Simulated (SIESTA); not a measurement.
Worked example: self-consistent single point of F₂S₂Hg₃ (I2_13, 14 atoms in the cell) in SIESTA.

Computed with GGA PBEsol, numerical atomic orbitals DZP, PseudoDojo PBEsol standard norm-conserving potentials (rewritten from UPF to PSML) in SIESTA.

```xyz
14
Lattice="-4.0700 4.0700 4.0700 4.0700 -4.0700 4.0700 4.0700 4.0700 -4.0700" Properties=species:S:1:pos:R:3 pbc="T T T"
F      0.3256     0.3256     0.3256
F     -0.3256     3.7444     0.3256
F      0.3256    -0.3256     3.7444
F      3.7444     0.3256    -0.3256
S      2.3443     2.3443     2.3443
S      1.7257     5.7957    -1.7257
S     -1.7257     1.7257     5.7957
S      5.7957    -1.7257     1.7257
Hg     2.6699     0.0000     2.0350
Hg     1.4001     0.0000     6.1050
Hg     2.0350     2.6699     0.0000
Hg     6.1050     1.4001     0.0000
Hg     0.0000     2.0350     2.6699
Hg     0.0000     6.1050     1.4001
```

Reference input (self-consistent single point, DFT, LDA PW92, numerical atomic orbitals DZP, PseudoDojo LDA standard norm-conserving potentials (rewritten from UPF to PSML)): XC.functional = LDA; XC.authors = PW92; potentials = PseudoDojo LDA standard; PAO.BasisSize = DZP; PAO.EnergyShift = 0.005 Ry; MeshCutoff = 400 Ry; kgrid.MonkhorstPack = 4 4 4; OccupationFunction = FD; ElectronicTemperature = 0.1 eV; MaxSCFIterations = 150; SCF.Mixer.Method = Broyden; SCF.Mixer.Weight = 0.1. This run's input differs from it in these lines:

```diff
@@ -1,2 +1,2 @@
-# files in the folder: F.psml S.psml Hg.psml (PseudoDojo LDA standard)
+# files in the folder: F.psml S.psml Hg.psml (PseudoDojo PBEsol standard)
 SystemName  Hg3(SF)2
@@ -35,4 +35,4 @@
 
-XC.functional                LDA
-XC.authors                   PW92
+XC.functional                GGA
+XC.authors                   PBEsol
 PAO.BasisSize                DZP
```

Output (repeated stretches shortened):

```
        iscf     Eharris(eV)        E_KS(eV)     FreeEng(eV)     dDmax    Ef(eV) dHmax(eV)
   scf:    1   -30698.884509   -30902.879069   -30902.879729  1.938826 -0.336526 33.726906
   scf:    2   -31068.005809   -30992.084182   -30992.084197  0.609089 -1.297553 22.482236
   scf:    3   -31085.123104   -31053.293239   -31053.293247  0.819633 -2.646704  4.585945
   scf:    4   -31055.510905   -31054.716380   -31054.716396  0.129351 -2.752397  1.736674
   scf:    5   -31054.965688   -31055.126177   -31055.126186  0.156434 -3.056847  1.193072
   [... 10 lines left out ...]
   scf:   16   -31055.362688   -31055.362688   -31055.362710  0.000058 -3.108829  0.000819
   scf:   17   -31055.362688   -31055.362688   -31055.362710  0.000035 -3.108951  0.000539
   scf:   18   -31055.362688   -31055.362688   -31055.362710  0.000021 -3.109049  0.000365
   scf:   19   -31055.362688   -31055.362688   -31055.362710  0.000008 -3.109110  0.000332
SCF Convergence by DM+H criterion
max |DM_out - DM_in|         :     0.0000083504
max |H_out - H_in|      (eV) :     0.0003324669
SCF cycle converged after 19 iterations

Using DM_out to compute the final energy and forces

siesta: E_KS(eV) =           -31055.3627

siesta: E_KS - E_eggbox =    -31055.3627

siesta: Atomic forces (eV/Ang):
     1   -0.039548   -0.039548   -0.039548
     2    0.039539    0.039517   -0.039531
     3   -0.039531    0.039539    0.039517
     4    0.039517   -0.039531    0.039539
     5    0.652101    0.652101    0.652101
     6   -0.652119   -0.652104    0.652106
     7    0.652106   -0.652119   -0.652104
     8   -0.652104    0.652106   -0.652119
     9    0.015085    0.000009   -0.000005
    10   -0.015070    0.000003    0.000017
    11   -0.000005    0.015085    0.000009
   [... lines left out ...]
siesta: FreeEng =    -31055.362710
   [... lines left out ...]
siesta:     0.011063    0.000009    0.000009
siesta:     0.000009    0.011063    0.000009
siesta:     0.000009    0.000009    0.011063

siesta: Cell volume =        269.676572 Ang**3

siesta: Pressure (static):
siesta:                Solid            Molecule  Units
siesta:          -0.00012049          0.00005611  Ry/Bohr**3
siesta:          -0.01106255          0.00515212  eV/Ang**3
siesta:         -17.72415582          8.25460179  kBar
```

The run converged in 19 iterations. Against the reference run the pressure goes from -4.93 to -1.77 GPa, the largest force goes from 0.922 to 1.129 eV/Å and the gap on the mesh goes from 1.988 to 2.041 eV.

The starting cell comes from a database of published, mostly measured structures (it also holds non-ambient and calculated ones), without a prior relaxation at this level. Spin-orbit coupling is off. Values carry the incompleteness of an atom-centred basis. Forces in this geometry exceed 1 eV/Å.

Cost on one core of a shared machine: roughly 80 s.
